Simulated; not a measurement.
rock salt PbSe, (001) cell, strained to PbTe +2.0% (held in plane at the lattice of PbTe strained by +2 %): strain +7.78 and +7.78 % in plane, -1.80 % along the normal after relaxing.

```
CELL_PARAMETERS angstrom
      4.73819     0.00000     0.00000
      0.00000     4.73819     0.00000
      0.00000     0.00000     6.10545
ATOMIC_POSITIONS crystal
  Pb 0.00000 0.00000 0.00000
  Se 0.50000 0.50000 0.00000
  Pb 0.50000 0.50000 0.50000
  Se 0.00000 0.00000 0.50000
```

Methods: PBE (plane waves to 420 eV, PAW); r2SCAN (plane waves to 500 eV, PAW); PBE with spin-orbit coupling (plane waves to 420 eV, PAW); HSE06 (plane waves to 420 eV, PAW); HSE06 with spin-orbit coupling (plane waves to 420 eV, PAW). Geometries and values that name no level are of the first. Values not marked SOC have no spin–orbit coupling. Its k-point mesh 7×7×5, Fermi–Dirac width 0.01 eV. HSE06 ran on meshes of its own (4×4×4, 4×4×3); its edges and gaps are taken over the mesh and over extra points off it, mostly where PBE has its edges.

All levels ran on one geometry.

| level | mesh | gap (eV) | valence edge over the mean potential (eV) | conduction edge (eV) |
|---|---|---|---|---|
| PBE | 7×7×5 | 0.56 | 1.67 | 2.23 |
| r2SCAN | 7×7×5 | 0.84 | 1.48 | 2.32 |
| HSE06 | 4×4×4 | 1.04 | 1.33 | 2.37 |
| PBE+SOC | 7×7×5 | 0.07 | – | – |
| HSE06+SOC | 4×4×3 | 0.45 | 1.36 | 1.81 |
